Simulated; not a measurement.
Starting geometry of a relaxation of a model of amorphous Ti₂₄Si₂₄, as a machine-learned potential (CHGNet) left it. It is a model cell: composition and starting density were chosen by hand, and all elements were melted together.

```
TiSi
1.0
    9.01220     0.00000     0.00000
    0.00000     9.01220     0.00000
    0.00000     0.00000     9.01220
Ti Si
24 24
Cartesian
  5.93633   5.45160   3.84798
  3.61552   5.16241   8.71559
  0.47730   4.78205   0.71411
  8.62563   4.98209   5.62954
  5.55947   7.60802   8.11904
  1.73521   0.15234   1.64740
  7.93727   2.30925   0.97307
  1.20834   6.69526   7.76394
  2.88250   5.18646   5.52765
  2.74063   8.79031   6.29752
  5.11888   0.71217   5.28156
  3.15972   7.51414   3.65626
  3.84596   2.35510   0.90641
  6.29827   8.09220   3.06274
  2.83408   1.96924   3.88376
  7.12382   1.17144   7.39405
  7.43263   7.44603   5.86922
  5.80079   5.00351   6.68502
  0.00379   6.71612   3.03675
  0.58204   2.27345   5.72581
  1.28155   1.71773   8.38482
  6.00051   2.26294   3.03643
  8.28605   8.21739   0.28184
  3.27698   4.62484   2.63072
  7.09333   6.21655   1.36670
  7.61070   0.73265   4.79538
  1.09959   0.14419   4.20307
  7.72509   6.00305   8.01585
  6.96093   3.02159   5.38944
  8.36247   0.35375   2.53696
  1.06354   7.03499   5.27970
  1.57019   4.13629   7.42067
  4.49889   0.97384   7.85175
  7.90113   4.20307   2.80488
  0.24597   8.93995   6.89330
  3.14651   7.99802   8.74811
  3.07030   2.39107   6.44609
  8.19600   3.47840   7.73090
  1.11061   4.09088   3.79463
  5.54331   4.24867   1.48358
  2.04664   6.60793   1.39945
  4.84020   7.15801   5.54028
  5.74762   3.17543   8.37855
  1.47776   2.72488   1.79663
  4.27120   0.43685   2.51951
  6.05299   0.59027   0.81370
  4.62248   6.68491   1.60513
  4.62593   3.45939   4.84311
```

Level of theory: PBE, scalar-relativistic without spin-orbit coupling (plane waves to 420 eV, PAW). Sampling: one k-point at (1/4, 1/4, 1/4); Fermi-Dirac width 0.1 eV; no spin polarisation. One k-point is coarse where levels lie close to the Fermi energy, as here: forces can move by some tenths of an eV/Å on a denser mesh. The cell may change its volume, not its shape.

Neighbours within Ti-Ti 3.86 Å, Ti-Si 3.34 Å, Si-Si 2.74 Å count as bonded.

Question: What does the relaxation do?

Answer: The energy falls by 30 meV/atom in 11 steps, and the largest force component goes from 0.72 to 0.019 eV/Å. The calculation finished and met its thresholds. The volume changes by +1.1 %, to 739.9 Å³ (the energy change holds a step of up to some meV/atom where a fresh plane-wave basis is taken at the new cell). Stress components of up to 3.2 GPa stay. Mean coordination at one set of cut-offs (metal atoms count anions alone where O, N, F or Cl are present): Ti 14.29 to 14.42, Si 9.04 to 8.92.

Question: Which 6 atoms move most, and how (Å, apart from the cell's own change and a common shift)?

Answer: 
| atom | dx | dy | dz |
|---|---|---|---|
| Si36 | -0.05 | 0.62 | 0.10 |
| Ti2 | -0.16 | -0.56 | 0.05 |
| Ti13 | 0.14 | -0.30 | -0.03 |
| Si44 | 0.23 | 0.14 | -0.19 |
| Ti8 | 0.21 | 0.14 | 0.10 |
| Si32 | -0.19 | 0.12 | -0.11 |
